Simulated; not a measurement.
Start from Nb in the bcc (W type) structure (space group Im-3m, No. 229; a = 3.3045 Å; relaxed with 0.1 eV smearing).

Structures relaxed with plane-wave PAW DFT at the r2SCAN level (unnamed code 500 eV), no spin-orbit coupling.

Base:

Simulated powder pattern, Cu Kα1, λ = 1.54056 Å (kinematic, ideal powder, no thermal factors, no anomalous dispersion; the 10 strongest lines at most, above 2 %, up to 2θ = 90°):

```json
[
 {"2θ (°)": "38.50", "I/Imax (%)": "100", "hkl": "(110)"},
 {"2θ (°)": "55.58", "I/Imax (%)": "17", "hkl": "(200)"},
 {"2θ (°)": "69.64", "I/Imax (%)": "33", "hkl": "(211)"},
 {"2θ (°)": "82.50", "I/Imax (%)": "11", "hkl": "(220)"}
]
```

Perturbation: an isotropic linear strain of +5.56 %, atoms relaxed at fixed cell.

Question: Predict the new powder pattern.

Answer: 
Simulated powder pattern, Cu Kα1, λ = 1.54056 Å (kinematic, ideal powder, no thermal factors, no anomalous dispersion; the 10 strongest lines at most, above 2 %, up to 2θ = 90°):

```
2θ (°)  I/Imax (%)    hkl
------  ----------  -----
36.39          100  (110)
52.42           17  (200)
65.49           34  (211)
77.30           11  (220)
88.58           16  (310)
```

The indices refer to the base's conventional cell; one index is shown for lines that coincide.

No phonon test of stability was made. All final runs are without spin polarisation.
